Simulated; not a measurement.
**an ideal free-standing model of monolayer ZnO: the defect Zn vacancy**

Computed with PBE, PAW (plane waves to 420 eV). The supercell holds 32 host sites (4×4×1 repeats of a cell of 2 atoms), with a 2×2×1 Γ-centred k-point sampling for the final energies. Site at the start: the Zn site. These values are not converged in cell size to better than tenths of an eV.  Spin–orbit coupling is left out. Each state is the lowest found from its start.

Formation energies E_f are those of the neutral cell. Chemical conditions: O-rich (Δμ(Zn) = -2.40 eV; only phases computed here count, gases as isolated molecules at 0 K); Zn-rich (Δμ(Zn) = 0.00 eV; only phases computed here count, gases as isolated molecules at 0 K). Reference phases: Zn: hcp Zn.

```
charge         moment (μB)  point group  largest move off a lattice site (Å)  E_f, O-rich (eV)  E_f, Zn-rich (eV)  above the lowest spin state (eV)
------  ------------------  -----------  -----------------------------------  ----------------  -----------------  --------------------------------
0                      2.0           Cs                                 0.84              2.89               5.30                              0.00
0       not spin-polarised           Cs                                 0.79              3.00               5.40                              0.10
```

Point groups are those of the whole cell at tolerances of 0.03 and 0.1 Å ("near" where only the looser one holds); none is given for unsettled states.

All states together cost very roughly 80 core-minutes.
